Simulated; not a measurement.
## MgS, response to strain

The reference is MgS in the rock salt structure (space group Fm-3m, No. 225; a = 5.2030 Å). Axes: x, y, z lie along the cube axes.

Strains are applied to the cell and any free atomic positions relax; under biaxial strain the out-of-plane vector relaxes too.

All numbers come from r2SCAN, PAW, 500 eV (without spin-orbit coupling).

Candidates:
(a) biaxial strain +0.42 %, plane normal [111], relaxed out of plane
(b) biaxial strain +1.67 %, plane normal [111], relaxed out of plane
(c) biaxial strain +0.83 %, plane normal [111], relaxed out of plane
(d) biaxial strain +2.08 %, plane normal [111], relaxed out of plane

Notes on the quantities. energy relative to the base: free energy F.

**Question.** Order them by energy relative to the base, highest first.

**Answer.** (d) biaxial strain +2.08 %, plane normal [111], relaxed out of plane (+8.2 meV/atom), (b) biaxial strain +1.67 %, plane normal [111], relaxed out of plane (+5.3 meV/atom), (c) biaxial strain +0.83 %, plane normal [111], relaxed out of plane (+1.3 meV/atom), (a) biaxial strain +0.42 %, plane normal [111], relaxed out of plane (+0.3 meV/atom)

No phonon test of stability was made.
